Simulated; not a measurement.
Consider the energy of one form of GaAs over another. The value is E(A) − E(B), in meV per atom.

A: GaAs (rock salt, Fm-3m), 2 atoms in the cell; this is a structure built by hand that this text hasn't matched to a measured one, k-point mesh 12×12×12 on the run's own vectors.
```yaml
crystal:
  lattice:
    - [0.00000, 2.69703, 2.69703]
    - [2.69703, 0.00000, 2.69703]
    - [2.69703, 2.69703, 0.00000]
  atoms:
    - { symbol: Ga, position: [0.00000, 0.00000, 0.00000] }
    - { symbol: As, position: [0.50000, 0.50000, 0.50000] }
```

B: GaAs (wurtzite, P6₃mc), 4 atoms in the cell; this is a cell whose start was taken from, or built on, an entry of a structure database, and that this text hasn't matched to a measured one, k-point mesh 12×12×6 on the run's own vectors.
```
CELL_PARAMETERS angstrom
      4.04960     0.00000     0.00000
     -2.02480     3.50705     0.00000
      0.00000     0.00000     6.67388
ATOMIC_POSITIONS crystal
  Ga 0.33333 0.66667 0.99992
  Ga 0.66667 0.33333 0.49992
  As 0.33333 0.66667 0.37408
  As 0.66667 0.33333 0.87408
```

Plane-wave PAW calculations with the program, its PAW set soft_1, cutoff 420 eV, 500 eV for r2SCAN. The structures are at rest with PBE; other levels are single points on them. Neutral cells; Fermi-Dirac smearing of at most 0.05 eV in the solids, energies taken to zero width. The lattices are those relaxed with PBE, so at other levels the solids can be strained, which adds to the spread. A dispersion term (D3(BJ), or D4 for r2SCAN) was computed beside these levels and is taken off wherever the name lacks it. Space groups of crystals are read within 0.01 Å. Static lattices, no vibrational contributions. No phonons were computed, so the higher form may be unstable once its symmetry is let go.

Problem. Predict the value from PBE.

Solution. 315 meV/atom for A less B, so GaAs (wurtzite, P6₃mc) (B) lies lower.

Problem. List the value at the remaining levels and say how far they part.

Solution. 
```tsv
Method	value (meV/atom)	less PBE
r2SCAN	408	93
```

The levels shown span 93 meV/atom, from PBE (315) to r2SCAN (408).
